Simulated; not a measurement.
**Response to strain in BeTe**

The reference is BeTe in the zinc blende structure (space group F-43m, No. 216; a = 5.604 Å). Axes: x, y, z lie along the cube axes.

Strains are applied to the cell and any free atomic positions relax.

The values are results of PBEsol/PAW, no spin-orbit coupling, not measurements.

Candidates:
(a) tensor shear ε_xy = +0.86 %
(b) tensor shear ε_xy = +1.71 %
(c) tensor shear ε_xy = +2.00 %
(d) tensor shear ε_xy = +1.43 %
(e) tensor shear ε_xy = +1.14 %

Notes on the quantities. energy relative to the base: free energy F.

Order them by energy relative to the base, highest first.

(c) tensor shear ε_xy = +2.00 % (+5.6 meV/atom), (b) tensor shear ε_xy = +1.71 % (+4.1 meV/atom), (d) tensor shear ε_xy = +1.43 % (+2.8 meV/atom), (e) tensor shear ε_xy = +1.14 % (+1.8 meV/atom), (a) tensor shear ε_xy = +0.86 % (+1.0 meV/atom)

No phonon test of stability was made.
